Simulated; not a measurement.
Start of a relaxation of Hf-slab on WS2 (a run towards one local minimum of the spacing) (WS2 trigonal-prismatic (1H); layers strained to one cell):

```yaml
crystal:
  lattice:
    - [5.47217, 0.00000, 0.00000]
    - [-2.73608, 4.73904, 0.00000]
    - [0.00000, 0.00000, 31.54000]
  atoms:
    - { symbol: S, position: [0.33333, 0.00000, 0.28535] }
    - { symbol: S, position: [0.66667, 0.66667, 0.28535] }
    - { symbol: S, position: [0.00000, 0.33333, 0.28535] }
    - { symbol: W, position: [0.33333, 0.33333, 0.33513] }
    - { symbol: W, position: [0.66667, 0.00000, 0.33513] }
    - { symbol: W, position: [0.00000, 0.66667, 0.33513] }
    - { symbol: S, position: [0.33333, 0.00000, 0.38491] }
    - { symbol: S, position: [0.66667, 0.66667, 0.38491] }
    - { symbol: S, position: [0.00000, 0.33333, 0.38491] }
    - { symbol: Hf, position: [0.00000, 0.66667, 0.47685] }
    - { symbol: Hf, position: [0.33333, 0.33333, 0.47685] }
    - { symbol: Hf, position: [0.66667, 0.00000, 0.47685] }
    - { symbol: Hf, position: [0.00000, 0.00000, 0.55612] }
    - { symbol: Hf, position: [0.33333, 0.66667, 0.55612] }
    - { symbol: Hf, position: [0.66667, 0.33333, 0.55612] }
    - { symbol: Hf, position: [0.00000, 0.66667, 0.63538] }
    - { symbol: Hf, position: [0.33333, 0.33333, 0.63538] }
    - { symbol: Hf, position: [0.66667, 0.00000, 0.63538] }
    - { symbol: Hf, position: [0.00000, 0.00000, 0.71465] }
    - { symbol: Hf, position: [0.33333, 0.66667, 0.71465] }
    - { symbol: Hf, position: [0.66667, 0.33333, 0.71465] }
```

These are PBE+D3(BJ) (plane waves to 420 eV, PAW) values and carry that method's errors. No spin–orbit coupling. Its k-point mesh 9×9×1, Fermi–Dirac width 0.05 eV. A dipole correction is on.

Held fixed: the whole cell; x and y of atoms 16, 17, 18, 19, 20, 21 are held; free forces relaxed under 0.012 eV/Å.

Q: What does it relax into, and how much energy is released?

A: The energy falls by 2.450 eV, and the end has space group P3m1, which the start had and the run cannot lower; the largest move of an atom within the cell is 0.676 Å (S8).

```yaml
crystal:
  lattice:
    - [5.47217, 0.00000, 0.00000]
    - [-2.73608, 4.73904, 0.00000]
    - [0.00000, 0.00000, 31.54000]
  atoms:
    - { symbol: S, position: [0.33333, 0.00000, 0.30295] }
    - { symbol: S, position: [0.66667, 0.66667, 0.30295] }
    - { symbol: S, position: [0.00000, 0.33333, 0.30295] }
    - { symbol: W, position: [0.33333, 0.33333, 0.35217] }
    - { symbol: W, position: [0.66667, 0.00000, 0.35217] }
    - { symbol: W, position: [0.00000, 0.66667, 0.35217] }
    - { symbol: S, position: [0.33333, 0.00000, 0.40635] }
    - { symbol: S, position: [0.66667, 0.66667, 0.40635] }
    - { symbol: S, position: [0.00000, 0.33333, 0.40635] }
    - { symbol: Hf, position: [0.00000, 0.66667, 0.46315] }
    - { symbol: Hf, position: [0.33333, 0.33333, 0.46315] }
    - { symbol: Hf, position: [0.66667, 0.00000, 0.46315] }
    - { symbol: Hf, position: [0.00000, 0.00000, 0.54117] }
    - { symbol: Hf, position: [0.33333, 0.66667, 0.54117] }
    - { symbol: Hf, position: [0.66667, 0.33333, 0.54117] }
    - { symbol: Hf, position: [0.00000, 0.66667, 0.62362] }
    - { symbol: Hf, position: [0.33333, 0.33333, 0.62362] }
    - { symbol: Hf, position: [0.66667, 0.00000, 0.62362] }
    - { symbol: Hf, position: [0.00000, 0.00000, 0.69898] }
    - { symbol: Hf, position: [0.33333, 0.66667, 0.69898] }
    - { symbol: Hf, position: [0.66667, 0.33333, 0.69898] }
```
